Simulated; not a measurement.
```yaml
crystal:
  lattice:
    - [2.59782, -4.49956, 0.00000]
    - [2.60410, 1.50348, 4.62584]
    - [-5.17548, -2.98806, 4.60164]
  atoms:
    - { symbol: Li, position: [0.99819, 0.44834, 0.72624] }
    - { symbol: Li, position: [0.50589, 0.94209, 0.22004] }
    - { symbol: Li, position: [0.99411, 0.44209, 0.22004] }
    - { symbol: Li, position: [0.50181, 0.94834, 0.72624] }
    - { symbol: Nb, position: [0.99496, 0.99428, 0.00808] }
    - { symbol: Sb, position: [0.50015, 0.52131, 0.50814] }
    - { symbol: Sb, position: [0.99985, 0.02131, 0.50814] }
    - { symbol: Nb, position: [0.50504, 0.49428, 0.00808] }
    - { symbol: O, position: [0.69552, 0.22027, 0.59121] }
    - { symbol: O, position: [0.18985, 0.71818, 0.07809] }
    - { symbol: O, position: [0.17236, 0.35124, 0.45246] }
    - { symbol: O, position: [0.67883, 0.85062, 0.95913] }
    - { symbol: O, position: [0.12495, 0.03884, 0.76227] }
    - { symbol: O, position: [0.62638, 0.54644, 0.26013] }
    - { symbol: O, position: [0.80448, 0.72027, 0.59121] }
    - { symbol: O, position: [0.31015, 0.21818, 0.07809] }
    - { symbol: O, position: [0.32764, 0.85124, 0.45246] }
    - { symbol: O, position: [0.82117, 0.35062, 0.95913] }
    - { symbol: O, position: [0.87362, 0.04644, 0.26013] }
    - { symbol: O, position: [0.37505, 0.53884, 0.76227] }
```

Values marked by level come from PBE (plane waves to 420 eV, PAW); PBE with spin-orbit coupling (plane waves to 420 eV, PAW); HSE06 (plane waves to 420 eV, PAW). Geometries and values that name no level are of the first. Values not marked SOC have no spin–orbit coupling; the runs are not spin-polarised. Its k-point mesh 4×4×3, Fermi–Dirac width 0.01 eV. HSE06 ran on meshes of its own (3×3×2); its edges and gaps are taken over the mesh and over extra points off it, mostly where PBE has its edges.

**Question.** Give the composition and order of this alloy cell, and its volume, bond lengths and gap.

**Answer.** A 20-atom cell of Li(Nb,Sb)O3 started in the LiNbO3 type structure, site fractions Nb 0.500, Sb 0.500, short-range order +0.33 in the first shell of the mixed sites (0 is random, a negative value favours unlike neighbours), space group Pc at the end.
| Property | Result |
|---|---|
| volume per atom | 10.78 Å³ |
| Li–O bonds | 2.172 Å on average, from 2.010 to 2.362 (24) |
| Li–Nb contacts (cation neighbours, not bonds) | 3.199 Å on average, from 3.004 to 3.406 (14) |
| Nb–O bonds | 2.011 Å on average, from 1.870 to 2.168 (12) |
| O–Sb bonds | 2.019 Å on average, from 1.977 to 2.051 (12) |
| check of the structure type | not passed: over a tenth of the atoms count other neighbours than the ideal type within 1.2 times their shortest bond (scaled by covalent radii), so no mixing enthalpy is given |
| PBE gap over the mesh and listed points off it | 2.45 eV |
| HSE06 gap (3×3×2 mesh) | 3.97 eV |
| PBE+SOC gap on the 4×4×3 mesh | 2.50 eV (PBE without SOC on the same mesh: 2.49 eV) |
